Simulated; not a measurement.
## Carrier properties of BeS under load (space group Imm2)

Given:

```xyz
2
Lattice="0.0150 2.4335 2.4071 2.4335 0.0150 2.4071 2.4486 2.4486 0.0000" Properties=species:S:1:pos:R:3 pbc="T T T"
Be     0.0000     0.0000    -0.0034
S      3.6728     3.6728     3.6141
```

Computed with PBEsol with spin-orbit coupling, rigid bands (plane waves, PAW). Condition of this run: uniaxial stress along [110] of -2 GPa (compression positive) (the target of the relaxation). How the cell was made: cell and atoms relaxed with PBEsol, then loaded as said.

- band gap: 2.80 eV
- electron conductivity mass (300 K, dilute): 0.30 (x), 0.30 (y), 0.72 (z) mₑ
- hole conductivity mass (300 K, dilute): 0.75 mₑ as the average over x, y and z; in the xy plane it is strongly anisotropic, much heavier along the stress axis [110] than along [1-10]
- effective density of states N_c (300 K): 7.2e18 cm⁻³
- effective density of states N_v (300 K): 2.3e19 cm⁻³
- density-of-states mass, electrons: 0.43 mₑ
- density-of-states mass, holes: 0.94 mₑ
- Seebeck coefficient, n-type 1e19 cm⁻³, 300 K: -225 μV/K
- best n-type power factor at 300 K for τ = 10 fs (best axis; densities from 1e16 to 1e21 cm⁻³ tried, whether or not they can be reached): 7.9 μW/(cm·K²) at 1e20 cm⁻³
- Seebeck coefficient, p-type 1e19 cm⁻³, 300 K: 349 μV/K

Rigid bands; masses and Seebeck coefficients take one relaxation time τ for all states and one kind of carrier; polarons and phonon drag are left out.
